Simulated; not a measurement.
Surface energy of the (21-30) surface of hcp Zn in its 1x1 cell, outermost plane spacing 0.29 Å in the ideal cut, worked from total energies, which count from the potentials' own zero.

These are LDA, at the PBE geometry (plane waves to 420 eV, PAW) values and carry that method's errors.

Set-up: 26 atoms, 10.7 Å thick at the start; mesh 8x6x1; 0.1 eV smearing; dipole correction on; single point; on the structure that PBE left under its start's symmetry; no spin, no spin-orbit, no U.

```csv
quantity,value
"slab, Zn26",-84395.7545 eV
"bulk cell, Zn2, on the slab's in-plane mesh",-6492.4173 eV
area of one face,35.429 Å²
```

Q: What surface energy follows, as the mean over the slab's two faces?

A: the slab holds N = 13 bulk cells, so E(slab) − N·E(bulk) = 5.670 eV. Divided by 2A = 70.86 Å² this is 80.0 meV/Å², and with 1 eV/Å² = 16.02 J/m², γ = 1.28 J/m².
